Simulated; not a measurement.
Input and output of a self-consistent single point for FeAg2SnS4 (I-4, 8 atoms in the cell) (unnamed code)

Method: PBE (plane waves, PAW; the unnamed code).

This input was run:

Unnamed-code input:
```yaml
crystal:
  lattice:
    - [-2.829271, 2.829271, 5.667404]
    - [2.829271, -2.829271, 5.667404]
    - [2.829271, 2.829271, -5.667404]
  atoms:
    - { symbol: Ag, position: [0.000000, 0.000000, 0.000000] }
    - { symbol: Ag, position: [0.750000, 0.250000, 0.500000] }
    - { symbol: Fe, position: [0.250000, 0.750000, 0.500000], spin: 4.0 }
    - { symbol: Sn, position: [0.500000, 0.500000, 0.000000] }
    - { symbol: S, position: [0.629000, 0.628000, 0.513000] }
    - { symbol: S, position: [0.115000, 0.116000, 0.487000] }
    - { symbol: S, position: [0.372000, 0.885000, 0.001000] }
    - { symbol: S, position: [0.884000, 0.371000, 0.999000] }
kpoints:
  mp_grid:
    grid: [5, 5, 5]
    shift: [0.5, 0.5, 0.5]
hamiltonian:
  xc: pbe
  pseudopotentials:
    kind: paw
magnetization:
  spin_polarized: true
scf:
  occupations:
    method: gaussian
    width: 0.1
output:
  forces: true
  eigenvalues: true
  stress: true
```

Output, abridged:

```
WARN basis.ecutwfc = 420 eV, the default
WARN dft: RAYON_NUM_THREADS=1 ignored (pool sized by the plan → 1); use --threads N
Pseudopotentials: kind: paw
Pseudopotential: Ag, paw, valence charge 19
Pseudopotential: Fe, paw, valence charge 16
Pseudopotential: Sn, paw, valence charge 14
Pseudopotential: S, paw, valence charge 6
Crystal: 8 atoms, lattice volume = 181.465 Å³
Basis set: ecut = 420 eV, 3571 PW (Γ), exchange–correlation on 96×96×96 points (8 copies of the dense FFT grid, shifted against one another)
Bands: 58, of which v1, the nominal top of the filled ones, is band 46 counted from 1 (45 counted from 0)
Symmetry: 4 space group operations
Space group: I-4 (ITA 82), of the structure as read, at distance tolerance 5.7e-5 Å
Magnetic group: BNS 82.39 (UNI 699), of the structure as read, at distance tolerance 5.7e-5 Å
k-points: 21 of 125 (time reversal used)
Initial density: superposition of atomic densities (chi_scale 0.1, normalization cell, long waves kept (reshape's long-wave potential 0.04 eV rms))
Starting moments: Σ|m| = 4 μB on 1 of 8 sites
Initial wavefunctions: pseudopotential atomic-orbital guess
Eigensolver: davidson
Functional: x = pbe(κ = 0.804, μ = 0.2195149727645171), c = pbe(β = 0.06672455060314922)
SCF iter   1: F=—  HF=-29297.675583 eV  |F-HF|=—  |Δ(HF+E_count)|=         —  Δρ=7.31e-2 (↑3.50e-2 ↓7.31e-2)  dr2=2.98e1  dr2_m=1.17e0  M=3.291 μB ∫|m|=3.331 μB  β_m=0.30  ethr=3.10e-3  ⟨swp⟩=6.7  Hψ=9497  notcnv=0  defer=19
Mixer restart at iter 1: flushing history
all-band conjugate gradients solve this SCF's bands
preconditioner: auto → Kerker (q_TF=auto, 2.436 Å⁻¹)
spin=Collinear: Kerker preconditioning applied to the charge; magnetization (m = ρ↑ − ρ↓) channel mixes plain (no charge-response kernel on spin).
SCF iter   2: F=—  HF=-29296.665098 eV  |F-HF|=—  |Δ(HF+E_count)|=    1.01e0  Δρ=1.98e-2 (↑1.62e-2 ↓1.98e-2)  dr2=4.59e0  dr2_m=9.46e-2  M=3.931 μB ∫|m|=3.971 μB  β_m=0.34  ethr=3.10e-3  ⟨swp⟩=3.0  Hψ=5228  notcnv=0  defer=196
SCF iter   3: F=—  HF=-29296.003505 eV  |F-HF|=—  |Δ(HF+E_count)|=   6.62e-1  Δρ=1.35e-2 (↑1.05e-2 ↓1.35e-2)  dr2=2.19e0  dr2_m=4.19e-2  M=3.956 μB ∫|m|=3.993 μB  β_m=0.51  ethr=3.10e-3  ⟨swp⟩=2.0  Hψ=2917  notcnv=0  defer=200
SCF iter   4: F=—  HF=-29295.510256 eV  |F-HF|=—  |Δ(HF+E_count)|=   4.93e-1  Δρ=7.38e-3 (↑4.68e-3 ↓7.38e-3)  dr2=2.01e-1  dr2_m=8.89e-3  M=3.997 μB ∫|m|=4.063 μB  β_m=0.54  ethr=2.38e-3  ⟨swp⟩=2.6  Hψ=3174  notcnv=0  defer=260
SCF iter   5: F=—  HF=-29295.505047 eV  |F-HF|=—  |Δ(HF+E_count)|=         —  Δρ=7.52e-3 (↑1.86e-3 ↓7.52e-3)  dr2=9.91e-2  dr2_m=2.54e-2  M=4.000 μB ∫|m|=4.084 μB  β_m=0.54  ethr=2.19e-4  ⟨swp⟩=2.0  Hψ=4697  notcnv=0  defer=274
Mixer restart at iter 5: flushing history
SCF iter   6: F=—  HF=-29295.560069 eV  |F-HF|=—  |Δ(HF+E_count)|=   5.50e-2  Δρ=3.38e-3 (↑2.62e-3 ↓3.38e-3)  dr2=1.41e-2  dr2_m=1.11e-2  M=4.000 μB ∫|m|=4.083 μB  β_m=0.73  ethr=1.08e-4  ⟨swp⟩=2.0  Hψ=4336  notcnv=0  defer=274
SCF iter   7: F=—  HF=-29295.577833 eV  |F-HF|=—  |Δ(HF+E_count)|=   1.78e-2  Δρ=3.24e-3 (↑1.42e-3 ↓3.24e-3)  dr2=3.47e-2  dr2_m=1.88e-3  M=4.000 μB ∫|m|=4.095 μB  β_m=0.66  ethr=1.53e-5  ⟨swp⟩=2.0  Hψ=4799  notcnv=0  defer=268
SCF iter   8: F=—  HF=-29295.577474 eV  |F-HF|=—  |Δ(HF+E_count)|=   3.59e-4  Δρ=1.25e-3 (↑5.89e-4 ↓1.25e-3)  dr2=3.30e-3  dr2_m=3.49e-4  M=4.000 μB ∫|m|=4.087 μB  β_m=0.83  ethr=1.53e-5  ⟨swp⟩=2.0  Hψ=4491  notcnv=0  defer=268
SCF iter   9: F=—  HF=-29295.579228 eV  |F-HF|=—  |Δ(HF+E_count)|=   1.75e-3  Δρ=7.60e-4 (↑2.74e-4 ↓7.60e-4)  dr2=1.58e-3  dr2_m=1.61e-4  M=4.000 μB ∫|m|=4.085 μB  β_m=0.92  ethr=3.59e-6  ⟨swp⟩=2.5  Hψ=4623  notcnv=0  defer=255
SCF iter  10: F=—  HF=-29295.579520 eV  |F-HF|=—  |Δ(HF+E_count)|=   2.92e-4  Δρ=2.85e-4 (↑1.45e-4 ↓2.85e-4)  dr2=2.38e-4  dr2_m=3.34e-5  M=4.000 μB ∫|m|=4.085 μB  β_m=0.96  ethr=1.71e-6  ⟨swp⟩=2.1  Hψ=3484  notcnv=0  defer=255
SCF iter  11: F=—  HF=-29295.579620 eV  |F-HF|=—  |Δ(HF+E_count)|=   9.96e-5  Δρ=8.26e-5 (↑4.28e-5 ↓8.26e-5)  dr2=2.91e-5  dr2_m=1.07e-6  M=4.000 μB ∫|m|=4.085 μB  β_m=0.98  ethr=2.58e-7  ⟨swp⟩=2.0  Hψ=4317  notcnv=0  defer=255
SCF iter  12: F=—  HF=-29295.579625 eV  |F-HF|=—  |Δ(HF+E_count)|=   5.41e-6  Δρ=2.01e-5 (↑1.47e-5 ↓2.01e-5)  dr2=4.71e-6  dr2_m=8.70e-8  M=4.000 μB ∫|m|=4.085 μB  β_m=0.99  ethr=3.16e-8  ⟨swp⟩=2.3  Hψ=3387  notcnv=0  defer=255
SCF iter  13: F=—  HF=-29295.579626 eV  |F-HF|=—  |Δ(HF+E_count)|=   1.02e-6  Δρ=1.19e-5 (↑6.82e-6 ↓1.19e-5)  dr2=1.13e-6  dr2_m=2.91e-8  M=4.000 μB ∫|m|=4.085 μB  β_m=0.99  ethr=5.12e-9  ⟨swp⟩=2.0  Hψ=3460  notcnv=0  defer=255
SCF iter  14: F=—  HF=-29295.579626 eV  |F-HF|=—  |Δ(HF+E_count)|=   2.69e-7  Δρ=5.67e-6 (↑4.77e-6 ↓5.67e-6)  dr2=2.03e-7  dr2_m=2.90e-9  M=4.000 μB ∫|m|=4.085 μB  β_m=0.93  ethr=1.23e-9  ⟨swp⟩=2.1  Hψ=4049  notcnv=0  defer=255
SCF iter  15: F=-29295.579626 eV  HF=-29295.579626 eV  |F-HF|=6.05e-8  |Δ(HF+E_count)|=   2.27e-8  Δρ=4.55e-6 (↑2.22e-6 ↓4.55e-6)  dr2=9.48e-8  dr2_m=4.84e-9  M=4.000 μB ∫|m|=4.085 μB  ethr=1.09e-10  ⟨swp⟩=10.1  Hψ=12260  notcnv=0
SCF 1 converged in 15 iterations: F = -29295.579626 eV  dr2 = 9.48e-8
SCF converged after 15 iterations
Magnetization: 3.9999 μB (48.0000 up, 44.0000 down)
Absolute magnetization: 4.0791 μB (∫|ρ↑−ρ↓|, with the PAW one-centre terms)
Spin contamination: 0.0889 ħ² per cell (⟨S²⟩ above its minimum at these occupations)
Per-site moments (μB) at R_I (Å): [(0.04463161612880601, 1.0021259536914608), (0.052486970214389396, 1.0020748250607452), (3.279079550373454, 1.004789632007963), (-0.011821971391055022, 1.0368624168491636), (0.06315500710660306, 1.0020748250607452), [...]
Free energy (F): -29295.579626 eV
Harris-Foulkes:  -29295.579626 eV  (|F-HF|=6.05e-8)
Internal energy: -29295.569649 eV  (E = F + TS)
E sigma→0 (E₀):  -29295.574637 eV
Entropy (-TS):   -0.009978 eV (-1.247 meV/atom)
Fermi energy:    8.203794 eV
--- Per-component energies (eV) ---
  E_band       = -1278.851583
  E_kinetic    = 2009.809603
  E_local      = -11518.554214  (includes V_loc(G=0)·N_el)
  E_nonlocal   = 472.094891
  E_hartree    = 5163.039393
  E_xc         = -1252.780027
  E_vxc        = -1059.740565  (∫ρ·V_xc dr)
  E_paw        = -15715.935396  (= ΣΔE_a)
  E_vpaw       = -1508.551336  (= ΣTr[D̂ρ^β])
  E_aug_tail   = 0.001514  (compensation charges beyond the density's cutoff)
  E_ewald      = -8453.245411
  E_smearing   = -0.009978  (= −TS)
  E_closure    = -0.000000  (closes the sum)
  Σ components = -29295.579626   (vs F -29295.579626, Δ=0.00e0)
--- Forces (eV/Å), atoms counted from 1 ---
  atom   1  Ag    -0.00000000     0.00000000     0.00000000
  atom   2  Ag     0.00000000     0.00000000    -0.00000000
  atom   3  Fe    -0.00000000     0.00000000     0.00000000
  atom   4  Sn     0.00000000    -0.00000000    -0.00000000
  atom   5  S      0.33914678    -1.43942179    -0.33351240
  atom   6  S     -0.33914678     1.43942179    -0.33351240
  atom   7  S     -1.43942179    -0.33914678     0.33351240
  atom   8  S      1.43942179     0.33914678     0.33351240
  max |Σ_I F_I| component: 5.55e-17 eV/Å
--- Stress (GPa, compression-positive) ---
        1.606312       0.000004      -0.000000
       -0.000004       1.606312       0.000000
       -0.000000       0.000000       1.952086
  P = ⅓ Tr σ = 1.7216 GPa (17.216 kbar)
  The stress holds the Pulay correction. Without it, at fixed plane waves, as pw.x and ABINIT print it: P = 1.6844 GPa
--- Band table (eV; the first three rows and the last of 42) ---
  k-point 0 ↑: bands = ["-83.2878", "-83.2692", "-81.2036", "-47.7905", "-46.9761", "-46.9761", "-46.7970", "-46.7944", "-46.7892", "-46.7892", "-46.7597", "-46.7597", "-13.9387", "-13.9339", "-13.9338", "-13.8800", "-13.8733", "-5.6771", "-4.8769", [...]
  k-point 1 ↑: bands = ["-83.2878", "-83.2692", "-81.2036", "-47.7905", "-46.9761", "-46.9761", "-46.7969", "-46.7945", "-46.7892", "-46.7892", "-46.7597", "-46.7597", "-13.9390", "-13.9341", "-13.9339", "-13.8796", "-13.8732", "-5.3816", "-5.0045", [...]
  k-point 2 ↑: bands = ["-83.2878", "-83.2692", "-81.2036", "-47.7905", "-46.9761", "-46.9761", "-46.7971", "-46.7944", "-46.7892", "-46.7892", "-46.7597", "-46.7597", "-13.9385", "-13.9338", "-13.9338", "-13.8802", "-13.8734", "-5.8273", "-4.7914", [...]
  k-point 20 ↓: bands = ["-83.2453", "-83.2321", "-77.4144", "-46.7677", "-46.7522", "-46.7522", "-46.7411", "-46.7187", "-46.7187", "-43.7128", "-43.4565", "-43.4565", "-13.9433", "-13.9394", "-13.9394", "-13.8861", "-13.8800", "-5.4259", [...]
```

The run converged in 15 iterations.

The starting cell was generated: these elements placed on a structure prototype, without a prior relaxation; it need not be a known phase or ordering of this composition. With one magnetic atom in the cell only a parallel order is possible. Forces in this geometry exceed 1 eV/Å. The unnamed code's pressure includes its estimate of the finite-basis (Pulay) stress.

Cost on one core of a shared machine: roughly 80 s.
